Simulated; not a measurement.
A computed series for Ni3Ge: pressure series

Base system: Ni3Ge in the Cu3Au type structure (space group Pm-3m, No. 221; a = 3.534 Å; weakly magnetic (sensitive to the mesh)).

Cell and atoms are relaxed at each pressure.

Computed with r2SCAN, no spin-orbit coupling, earlier PAW set.

Notes on the quantities. enthalpy: H = E + PV relative to the base's energy.

```json
[
 {"change": "base", "largest site moment": "0.04 μB", "lattice parameter a": "3.534 Å", "enthalpy": "–", "magnetic state": "weakly magnetic (sensitive to the mesh)"},
 {"change": "pressure −2 GPa", "largest site moment": "0.04 μB", "lattice parameter a": "3.545 Å", "enthalpy": "-0.14 eV/atom", "magnetic state": "weakly magnetic (sensitive to the mesh)"},
 {"change": "pressure −1 GPa", "largest site moment": "0.04 μB", "lattice parameter a": "3.540 Å", "enthalpy": "-0.07 eV/atom", "magnetic state": "weakly magnetic (sensitive to the mesh)"},
 {"change": "pressure 0.9 GPa", "largest site moment": "0.04 μB", "lattice parameter a": "3.529 Å", "enthalpy": "+0.06 eV/atom", "magnetic state": "weakly magnetic (sensitive to the mesh)"},
 {"change": "pressure 2.1 GPa", "largest site moment": "0.03 μB", "lattice parameter a": "[?]", "enthalpy": "+0.14 eV/atom", "magnetic state": "weakly magnetic (sensitive to the mesh)"},
 {"change": "pressure 4.5 GPa", "largest site moment": "0.03 μB", "lattice parameter a": "3.511 Å", "enthalpy": "+0.31 eV/atom", "magnetic state": "weakly magnetic (sensitive to the mesh)"},
 {"change": "pressure 9 GPa", "largest site moment": "0.02 μB", "lattice parameter a": "3.490 Å", "enthalpy": "+0.61 eV/atom", "magnetic state": "weakly magnetic (sensitive to the mesh)"},
 {"change": "pressure 15 GPa", "largest site moment": "0.00 μB", "lattice parameter a": "3.464 Å", "enthalpy": "+1.00 eV/atom", "magnetic state": "non-magnetic"},
 {"change": "pressure 22.5 GPa", "largest site moment": "0.00 μB", "lattice parameter a": "3.435 Å", "enthalpy": "+1.48 eV/atom", "magnetic state": "non-magnetic"},
 {"change": "pressure 30 GPa", "largest site moment": "0.00 μB", "lattice parameter a": "3.410 Å", "enthalpy": "+1.95 eV/atom", "magnetic state": "non-magnetic"}
]
```

**Question.** Some entries are withheld; estimate them.

**Answer.** 
- pressure 2.1 GPa, lattice parameter a: 3.523 Å

The magnetic state is the one reached from the starting moments; the real material's order can differ, and small cells can't hold many antiferromagnetic ones. Load acts through the strain it causes; cell and atoms are relaxed under it. Stability against distortions was not tested. No other phases were tried under pressure. Starting moments died away, wholly or in part, for pressure −2 GPa, the base, pressure −1 GPa and pressure 0.9 GPa and more; another magnetic solution may exist.
